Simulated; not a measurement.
Start of a relaxation of PtSe2 on SnS2 (SnS2 octahedral (1T); PtSe2 octahedral (1T); layers strained to one cell):

```xyz
6
Lattice="3.6643 0.0000 0.0000 -1.8321 3.1734 0.0000 0.0000 0.0000 26.6800" Properties=species:S:1:pos:R:3 pbc="T T T"
S      1.8321     1.0578     9.0000
Sn     0.0000     0.0000    10.4800
S      0.0000     2.1156    11.9600
Se     0.0000     0.0000    15.0600
Pt     0.0000     2.1156    16.3700
Se     1.8321     1.0578    17.6800
```

Calculation: PBE (plane waves to 420 eV, PAW). Spin–orbit coupling is left out. Its k-point mesh 9×9×1, Fermi–Dirac width 0.01 eV. A dipole correction is on.

Without a dispersion term the force test is met over a range of spacings. Held fixed: the whole cell; free forces relaxed under 0.012 eV/Å.

Question: What does it relax into, and how much energy is released?

Answer: The energy falls by 0.053 eV, and the end has space group P3m1, which the start had and the run cannot lower; the largest move of an atom within the cell is 0.530 Å (Se6).

```xyz
6
Lattice="3.6643 0.0000 0.0000 -1.8321 3.1734 0.0000 0.0000 0.0000 26.6800" Properties=species:S:1:pos:R:3 pbc="T T T"
S      1.8321     1.0578     8.5041
Sn     0.0000     0.0000     9.9951
S      0.0000     2.1156    11.4868
Se     0.0000     0.0000    15.4992
Pt     0.0000     2.1156    16.8545
Se     1.8321     1.0578    18.2102
```
